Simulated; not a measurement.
BeS under load (space group Imm2): band-edge transport data

Given:

```xyz
2
Lattice="0.0144 2.4484 2.4233 2.4484 0.0144 2.4233 2.4628 2.4628 0.0000" Properties=species:S:1:pos:R:3 pbc="T T T"
Be     0.0000     0.0000    -0.0028
S      3.6942     3.6942     3.6378
```

These are r2SCAN with spin-orbit coupling, rigid bands (plane waves, PAW) values and carry that method's errors. Condition of this run: uniaxial stress along [110] of -2 GPa (compression positive) (the target of the relaxation). How the cell was made: cell and atoms relaxed with r2SCAN, then loaded as said.

The band gap is 3.49 eV and the electron conductivity mass (300 K, dilute) is 0.31 (x), 0.31 (y), 0.71 (z) mₑ. The hole conductivity mass (300 K, dilute) is 0.77 mₑ as an average over directions; the holes are clearly heavier along [110], the axis of the load, than along [1-10]. The effective density of states N_c (300 K) is 7.2e18 cm⁻³ and the effective density of states N_v (300 K) is 2.5e19 cm⁻³. The density-of-states mass, electrons is 0.43 mₑ. The density-of-states mass, holes is 0.99 mₑ, the Seebeck coefficient, n-type 1e19 cm⁻³, 300 K comes out as -228 μV/K and the best n-type power factor at 300 K for τ = 10 fs (best axis; densities from 1e16 to 1e21 cm⁻³ tried, whether or not they can be reached) is 7.9 μW/(cm·K²) at 1e20 cm⁻³. The Seebeck coefficient, p-type 1e19 cm⁻³, 300 K is 353 μV/K.

Rigid bands; masses and Seebeck coefficients take one relaxation time τ for all states and one kind of carrier; polarons and phonon drag are left out.
